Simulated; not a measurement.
A structure of PtS2 on GaS (PtS2 octahedral (1T); layers strained to one cell) off equilibrium:

```yaml
crystal:
  lattice:
    - [3.59134, 0.00000, 0.00000]
    - [-1.79567, 3.11019, 0.00000]
    - [0.00000, 0.00000, 28.20000]
  atoms:
    - { symbol: S, position: [0.66667, 0.33333, 0.31915] }
    - { symbol: Ga, position: [0.33333, 0.66667, 0.35780] }
    - { symbol: Ga, position: [0.33333, 0.66667, 0.44504] }
    - { symbol: S, position: [0.66667, 0.33333, 0.48369] }
    - { symbol: S, position: [0.00000, 0.00000, 0.59362] }
    - { symbol: Pt, position: [0.66667, 0.33333, 0.63723] }
    - { symbol: S, position: [0.33333, 0.66667, 0.68085] }
```

The numbers are results of PBE+D3(BJ) (plane waves to 420 eV, PAW), not measurements. Scalar-relativistic, without spin–orbit coupling. Its k-point mesh 9×9×1, Fermi–Dirac width 0.01 eV. A dipole correction is on.

Question: What forces act on the atoms (eV/Å, in the order given)?

Answer: 
```csv
atom,Fx,Fy,Fz
S1,0.000,0.000,-0.017
Ga2,0.000,0.000,0.088
Ga3,0.000,0.000,-0.035
S4,0.000,0.000,0.029
S5,0.000,0.000,0.201
Pt6,0.000,0.000,-0.067
S7,0.000,0.000,-0.198
```
